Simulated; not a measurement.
Surface energy of the (10-10) surface of hexagonal (lonsdaleite) Ge in its 1x1 cell, outermost plane spacing 1.17 Å in the ideal cut, worked from total energies, which count from the potentials' own zero.

These are PBEsol, at the PBE geometry (plane waves to 420 eV, PAW) values and carry that method's errors.

Model: 16-atom slab, 11.7 Å thick at the start, 6x4x1 mesh, Fermi-Dirac 0.025 eV, dipole correction, single point; on the structure that PBE left under its start's symmetry; no spin (no spin-polarised run to compare, though such a face may carry moments), no spin-orbit, no U. The slab shows no gap on its mesh.

```json
[
 {"quantity": "slab, Ge16", "value": "-68052.1339 eV"},
 {"quantity": "bulk cell, Ge4, on the slab's in-plane mesh", "value": "-17013.8652 eV"},
 {"quantity": "area of one face", "value": "27.162 Å²"}
]
```

Q: What surface energy follows, as the mean over the slab's two faces?

A: the slab holds N = 4 bulk cells, so E(slab) − N·E(bulk) = 3.327 eV. Divided by 2A = 54.32 Å² this is 61.2 meV/Å², and with 1 eV/Å² = 16.02 J/m², γ = 0.98 J/m².
